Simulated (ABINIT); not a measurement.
**Worked example: self-consistent single point of CaAl2H4Pb2O4F6 (P-1, 19 atoms in the cell) in ABINIT**

Method of the run: PBEsol, norm-conserving pseudopotentials (PseudoDojo nc-sr-04 PBEsol standard) (plane waves; ABINIT 10.0.3).

Input:

```
# CaAl2H4Pb2(O2F3)2, PseudoDojo nc-sr-04 PBEsol standard
pp_dirpath "./"
pseudos "Ca.upf, Al.upf, H.upf, Pb.upf, O.upf, F.upf"
acell 5.1383600000 7.7353702579 7.9612193883 Angstrom
rprim
         1.0000000000    0.0000000000   -0.0000000000
        -0.1364556530    0.9906461804   -0.0000000000
        -0.1111393817   -0.4876210302    0.8659525211
natom 19
ntypat 6
znucl 20 13 1 82 8 9
typat 1 2 2 3 3 3 3 4 4 5 5 5 5 6 6 6 6 6 6
xred
         0.0000000000    0.5000000000    0.0000000000
         0.5220400000    0.7989300000    0.3561900000
         0.4779600000    0.2010700000    0.6438100000
         0.1340400000    0.8647500000    0.5411500000
         0.8659600000    0.1352500000    0.4588500000
         0.1204900000    0.8665600000    0.2498600000
         0.8795100000    0.1334400000    0.7501400000
         0.2996500000    0.1081700000    0.1209900000
         0.7003500000    0.8918300000    0.8790100000
         0.3178200000    0.9250300000    0.5474200000
         0.6821800000    0.0749700000    0.4525800000
         0.2581700000    0.8250100000    0.1719300000
         0.7418300000    0.1749900000    0.8280700000
         0.7270300000    0.7061100000    0.1728300000
         0.2729700000    0.2938900000    0.8271700000
         0.7627800000    0.7745700000    0.5281400000
         0.2372200000    0.2254300000    0.4718600000
         0.3091200000    0.5475000000    0.2595700000
         0.6908800000    0.4525000000    0.7404300000
ecut 42
occopt 7
tsmear 0.00183747
nband 71
kptopt 1
ngkpt 3 2 2
nshiftk 1
shiftk 0.5 0.5 0.5
nstep 100
tolvrs 1.0e-10
prtwf 0
prtden 0
```

The program printed (abridged):

```
 Symmetries : space group P-1 (#  2); Bravais aP (primitive triclinic)

 -outvars: echo values of preprocessed input variables --------
            acell      9.7100931722E+00  1.4617731324E+01  1.5044524328E+01 Bohr
             ecut      4.20000000E+01 Hartree
              ixc     -116133
         kptrlatt        3    0    0      0    2    0      0    0    2
          kptrlen      2.91302795E+01
            natom          19
            nband          71
            ngfft          60      90      90
             nkpt           6
            nstep         100
             nsym           2
           ntypat           6
           occopt           7
            rprim      1.0000000000E+00  0.0000000000E+00 -0.0000000000E+00
                      -1.3645565300E-01  9.9064618040E-01 -0.0000000000E+00
                      -1.1113938170E-01 -4.8762103020E-01  8.6595252110E-01
           shiftk      5.00000000E-01  5.00000000E-01  5.00000000E-01
          spgroup           2
           tolvrs      1.00000000E-10
           tsmear      1.83747000E-03 Hartree
            typat      1  2  2  3  3  3  3  4  4  5  5  5  5  6  6  6  6  6  6
             xred      0.0000000000E+00  5.0000000000E-01  0.0000000000E+00
                       5.2204000000E-01  7.9893000000E-01  3.5619000000E-01
                       4.7796000000E-01  2.0107000000E-01  6.4381000000E-01
                       1.3404000000E-01  8.6475000000E-01  5.4115000000E-01
   [... 15 lines left out ...]
            znucl       20.00000   13.00000    1.00000   82.00000    8.00000    9.00000

== DATASET  1 ==================================================================

 Real(R)+Recip(G) space primitive vectors, cartesian coordinates (Bohr,Bohr^-1):
 R(1)=  9.7100932  0.0000000  0.0000000  G(1)=  0.1029856  0.0141857  0.0212055
 R(2)= -1.9946721 14.4809997  0.0000000  G(2)=  0.0000000  0.0690560  0.0388857
 R(3)= -1.6720391 -7.3360265 13.0278438  G(3)=  0.0000000  0.0000000  0.0767587
 Unit cell volume ucvol=  1.8318693E+03 bohr^3
 Angles (23,13,12)=  1.17897699E+02  9.63810001E+01  9.78428017E+01 degrees

 getcut: wavevector=  0.0000  0.0000  0.0000  ngfft=  60  90  90
         ecut(hartree)=     42.000   => boxcut(ratio)=   2.05080

12 -116133 2 -1 1746                          pspcod,pspxc,lmax,lloc,mmax
     nproj     2     2     2     0

12 -116133 2 -1 1876                          pspcod,pspxc,lmax,lloc,mmax
     nproj     2     2     2     0

12 -116133 1 -1 1180                          pspcod,pspxc,lmax,lloc,mmax
     nproj     2     1     0     0

12 -116133 3 -1 1672                          pspcod,pspxc,lmax,lloc,mmax
     nproj     3     2     2     1

12 -116133 2 -1 936                           pspcod,pspxc,lmax,lloc,mmax
     nproj     2     2     1     0

12 -116133 2 -1 832                           pspcod,pspxc,lmax,lloc,mmax
     nproj     2     2     1     0

   1.62542330E+04                                ecore*ucvol(ha*bohr**3)

_setup2: Arith. and geom. avg. npw (full set) are   23809.167   23809.161

--- !BeginCycle
solver: {iscf: 7, nstep: 100, nline: 4, wfoptalg: 0, }
tolerances: {tolvrs: 1.00E-10, }
...

     iter   Etot(hartree)      deltaE(h)  residm     vres2
 ETOT  1  -397.04182367608    -3.970E+02 2.744E-01 5.416E+03
 ETOT  2  -399.00035633966    -1.959E+00 1.908E-02 1.047E+03
 ETOT  3  -399.12435526430    -1.240E-01 1.757E-02 5.535E+02
 ETOT  4  -399.15914564391    -3.479E-02 5.892E-03 9.695E+01
 ETOT  5  -399.16097111769    -1.825E-03 6.114E-03 1.985E+01
 ETOT  6  -399.16161351616    -6.424E-04 2.879E-03 1.034E+01
   [... 11 lines left out ...]
 ETOT 18  -399.16206151131    -4.036E-12 3.703E-04 2.447E-08
 ETOT 19  -399.16206151131     7.901E-12 3.409E-04 1.015E-08
 ETOT 20  -399.16206151130     1.592E-12 1.809E-04 6.433E-10
 ETOT 21  -399.16206151130     5.457E-12 1.661E-04 2.503E-10
 ETOT 22  -399.16206151131    -6.708E-12 1.964E-04 2.156E-11

 At SCF step   22       vres2   =  2.16E-11 < tolvrs=  1.00E-10 =>converged.

 Cartesian components of stress tensor (hartree/bohr^3)
  sigma(1 1)=  9.27928993E-05  sigma(3 2)=  9.61741421E-07
  sigma(2 2)=  9.01849153E-05  sigma(3 1)=  1.81305306E-06
  sigma(3 3)=  1.02118255E-04  sigma(2 1)= -3.40745377E-06

 ----iterations are completed or convergence reached----

 reduced coordinates (array xred) for   19 atoms
       0.000000000000      0.500000000000      0.000000000000
       0.522040000000      0.798930000000      0.356190000000
       0.477960000000      0.201070000000      0.643810000000
   [... 16 lines left out ...]
 cartesian forces (eV/Angstrom) at end:
    1     -0.00000000000000    -0.00000000000000    -0.00000000000000
    2      0.02788011000170     0.00017789599023     0.01251623638647
    3     -0.02788011000170    -0.00017789599023    -0.01251623638647
   [... 16 lines left out ...]
 frms,max,avg= 1.0002941E-01 2.5030731E-01   0.000E+00  0.000E+00  0.000E+00 e/A
 length scales=  9.710093172174 14.617731323900 15.044524327706 bohr
              =  5.138360000000  7.735370257900  7.961219388300 angstroms
 Fermi (or HOMO) energy (hartree) =   0.09693   Average Vxc (hartree)=  -0.32380
 Eigenvalues (hartree) for nkpt=   6  k points:
 kpt#   1, nband= 71, wtk=  0.16667, kpt=  0.1667  0.2500  0.2500 (reduced coord)
  -1.37342   -0.78244   -0.77895   -0.76730   -0.76152   -0.75887   -0.75746   -0.69346
  -0.67561   -0.66916   -0.65014   -0.63964   -0.62033   -0.61778   -0.53152   -0.52669
  -0.52569   -0.52393   -0.52266   -0.52205   -0.52028   -0.51887   -0.51731   -0.51433
  -0.24865   -0.24455   -0.19828   -0.18715   -0.18528   -0.17010   -0.16356   -0.13933
  -0.13227   -0.12149   -0.11771   -0.11630   -0.11091   -0.10165   -0.09775   -0.09099
  -0.08846   -0.08243   -0.07614   -0.07538   -0.06942   -0.06702   -0.06065   -0.05744
  -0.05379   -0.04983   -0.03837   -0.03545   -0.03098   -0.02592   -0.00754    0.00090
   0.07740    0.15673    0.16799    0.19929    0.23239    0.24162    0.27157    0.28286
   0.28387    0.28564    0.32444    0.32790    0.33804    0.35332    0.36782
      occupation numbers for kpt#   1
   2.00000    2.00000    2.00000    2.00000    2.00000    2.00000    2.00000    2.00000
   2.00000    2.00000    2.00000    2.00000    2.00000    2.00000    2.00000    2.00000
   2.00000    2.00000    2.00000    2.00000    2.00000    2.00000    2.00000    2.00000
   2.00000    2.00000    2.00000    2.00000    2.00000    2.00000    2.00000    2.00000
   2.00000    2.00000    2.00000    2.00000    2.00000    2.00000    2.00000    2.00000
   2.00000    2.00000    2.00000    2.00000    2.00000    2.00000    2.00000    2.00000
   2.00000    2.00000    2.00000    2.00000    2.00000    2.00000    2.00000    2.00000
   2.00000    0.00000    0.00000    0.00000    0.00000    0.00000    0.00000    0.00000
   0.00000    0.00000    0.00000    0.00000    0.00000    0.00000    0.00000
 prteigrs : prtvol=0 or 1, do not print more k-points.

--- !EnergyTerms
comment             : Components of total free energy in Hartree
kinetic             :  2.28096766777945E+02
hartree             :  1.35957688026842E+02
xc                  : -9.88034280237241E+01
Ewald energy        : -2.24719958300735E+02
psp_core            :  8.87303094892711E+00
local_psp           : -4.05190921110567E+02
non_local_psp       : -4.33752310883875E+01
internal            : -3.99162052769700E+02
'-kT*entropy'       : -8.74160607104443E-06
total_energy        : -3.99162061511306E+02
total_energy_eV     : -1.08617520781331E+04
band_energy         : -3.78739677227370E+01
...

-Cartesian components of stress tensor (GPa)         [Pressure= -2.7959E+00 GPa]
- sigma(1 1)=  2.73006089E+00  sigma(3 2)=  2.82954047E-02
- sigma(2 2)=  2.65333137E+00  sigma(3 1)=  5.33418538E-02
- sigma(3 3)=  3.00442229E+00  sigma(2 1)= -1.00250734E-01

 Calculation completed.
```

The run converged in 22 iterations.

The starting cell comes from a database of computed structures (which also holds hypothetical and non-ambient phases and stackings), without a prior relaxation at this level.

Cost on one core of a shared machine: roughly 20 min.
